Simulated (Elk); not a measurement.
```
CELL_PARAMETERS angstrom
      2.84415     0.00000     0.00000
      0.00000     2.84415     0.00000
      0.00000     0.00000     4.09035
ATOMIC_POSITIONS crystal
  Ti 0.00000 0.00000 0.01222
  Al 0.50000 0.50000 0.50000
```

Level of theory: PBE, all-electron FP-LAPW, Elk's shipped species files, APW+lo basis with extra local orbitals (Elk 10.2.4).

The set-up and first iterations of an Elk log for TiAl (P4mm, 2 atoms in the cell):

```
│ Elk code version 10.2.4 │

All units are atomic (Hartree, Bohr, etc.)

│ Ground-state run starting from atomic densities │

Lattice vectors :
   5.374664557       0.000000000       0.000000000
   0.000000000       5.374664557       0.000000000
   0.000000000       0.000000000       7.729641254

Unit cell volume      :    223.2862946
Brillouin zone volume :    1.110906578

Muffin-tin inner radius fraction :   0.1000000000E-01

Nuclei treated as point charges

Species :    1 (Ti)
 parameters loaded from : Ti.in
 name : titanium
 nuclear charge    :   -22.00000000
 electronic charge :    22.00000000
 atomic mass :    87256.20310
 muffin-tin radius :    2.400000000
 number of radial points in muffin-tin :    497
 atomic positions (lattice), magnetic fields (Cartesian) :
   1 :   0.00000000  0.00000000  0.00000000    0.00000000  0.00000000  0.00000000

Species :    2 (Al)
 parameters loaded from : Al.in
 name : aluminium
   [... lines left out ...]
Maximum |G+k| for APW functions       :    3.478260870
Maximum (1/2)|G+k|²                   :    6.049149338
Maximum |G| for potential and density :    14.00000000
 potential will be trimmed for |G| > 2 gkmax
Constant for pseudocharge density :    8
Radial integration step length :    4

G-vector grid sizes :     24    24    35
Number of G-vectors :    10263

Maximum angular momentum used for
 APW functions                      :    8
 outer part of muffin-tin           :    6
 inner part of muffin-tin           :    3

Total nuclear charge    :   -35.00000000
Total core charge       :    14.00000000
Total valence charge    :    21.00000000
Total excess charge     :    0.000000000
Total electronic charge :    35.00000000

Effective Wigner radius, rₛ :    1.150540218

Number of empty states         :    8
Total number of valence states :   19
Total number of core states    :   14

Conduction state local-orbitals added automatically
Total number of local-orbitals :  146

Exchange-correlation functional :     20     0     0
 Perdew-Burke-Ernzerhof, Phys. Rev. Lett. 77, 3865 (1996)
 gradient requirement :    1
 generalised gradient approximation (GGA)

Smearing type :    3
 Fermi-Dirac
Smearing width :   0.3674930000E-02
Effective electronic temperature (K) :    1160.451112

Mixing type :    3
 Broyden mixing, J. Phys. A: Math. Gen. 17, L317 (1984)

Kohn-Sham potential initialised from atomic data
│ Self-consistent loop started │
│ Loop number : 1 │
 total energy                :     -1096.89359404
│ Loop number : 2 │
 total energy                :     -1096.93400143
RMS change in Kohn-Sham potential (target) :   0.5167189548     (  0.3700000000E-10)
Absolute change in total energy (target)   :   0.4040739207E-01 (  0.3700000000E-08)
│ Loop number : 3 │
 total energy                :     -1096.63648384
RMS change in Kohn-Sham potential (target) :   0.4415990561     (  0.3700000000E-10)
Absolute change in total energy (target)   :   0.2874157442     (  0.3700000000E-08)
│ Loop number : 4 │
 total energy                :     -1097.22476678
RMS change in Kohn-Sham potential (target) :   0.1727935282     (  0.3700000000E-10)
Absolute change in total energy (target)   :   0.5164290065     (  0.3700000000E-08)
│ Loop number : 5 │
 total energy                :     -1096.76528767
RMS change in Kohn-Sham potential (target) :   0.5949729677E-01 (  0.3700000000E-10)
Absolute change in total energy (target)   :   0.3303718584     (  0.3700000000E-08)
│ Loop number : 6 │
 total energy                :     -1096.79387922
RMS change in Kohn-Sham potential (target) :   0.1421849831E-01 (  0.3700000000E-10)
Absolute change in total energy (target)   :   0.5400141369E-01 (  0.3700000000E-08)
│ Loop number : 7 │
 total energy                :     -1096.74523739
RMS change in Kohn-Sham potential (target) :   0.1335596776E-02 (  0.3700000000E-10)
   [... lines left out ...]
```

Q: Will this run converge, and how will it end?

A: The run ended unconverged after 100 iterations. The total energy had settled by then, but the change in the Kohn-Sham potential stayed above its extremely tight target. The log goes on:

```
 total energy                :     -1096.75200189
RMS change in Kohn-Sham potential (target) :   0.9668926802E-09 (  0.3700000000E-10)
   [... lines left out ...]
RMS change in Kohn-Sham potential (target) :   0.6930183737E-09 (  0.3700000000E-10)
Absolute change in total energy (target)   :   0.3300783646E-08 (  0.3700000000E-08)
│ Loop number : 98 │
 total energy                :     -1096.75200190
RMS change in Kohn-Sham potential (target) :   0.9692189562E-09 (  0.3700000000E-10)
Absolute change in total energy (target)   :   0.4969024303E-08 (  0.3700000000E-08)
│ Loop number : 99 │
 total energy                :     -1096.75200190
RMS change in Kohn-Sham potential (target) :   0.5362412903E-09 (  0.3700000000E-10)
Absolute change in total energy (target)   :   0.3517925506E-08 (  0.3700000000E-08)
│ Loop number : 100 │
Reached self-consistent loops maximum

Energies :
 Fermi                       :     0.286248908379
 total energy                :     -1096.75200190

Density of states at Fermi energy :    67.52427919
 (states/Hartree/unit cell)

Estimated indirect band gap :   0.1030627173E-02
 from k-point      6 to k-point     24
Estimated direct band gap   :   0.6388460208E-02
 at k-point     16

Charges :
 core                        :    14.00000000
 valence                     :    21.00000000
 interstitial                :    3.361401751
 muffin-tins (core leakage)
  species :    1 (Ti)
   atom    1                 :    20.36775549     (  0.5255191837E-09)
  species :    2 (Al)
   atom    1                 :    11.27084276     (  0.4768628040E-03)
 total in muffin-tins        :    31.63859825
 total calculated charge     :    34.99550827
 total charge                :    35.00000000
 error                       :   0.4491725572E-02

│ Self-consistent loop stopped │
```

The starting cell has typed, rounded lattice constants, without a prior relaxation at this level. Its lattice was rescaled by up to half a per cent. One atom was moved a little off its site on purpose. Values depend on the basis (sphere radii, cutoffs, local orbitals), which need not be converged.

The run was DFT, PBE, all-electron FP-LAPW, Elk's shipped species files, APW+lo basis with extra local orbitals. Main settings of its input:

* **xctype**: 20
* **rgkmax**: 8
* **swidth**: 0.00367493 Ha
* **ngridk**: 5 5 4
* **gmaxvr**: 14 1/bohr
* **nxlo**: 2
* **lorbcnd**: true
* **lmaxi**: 3
* **epspot**: 3.7e-11 Ha
* **epsengy**: 3.7e-09 Ha
* **maxscl**: 100
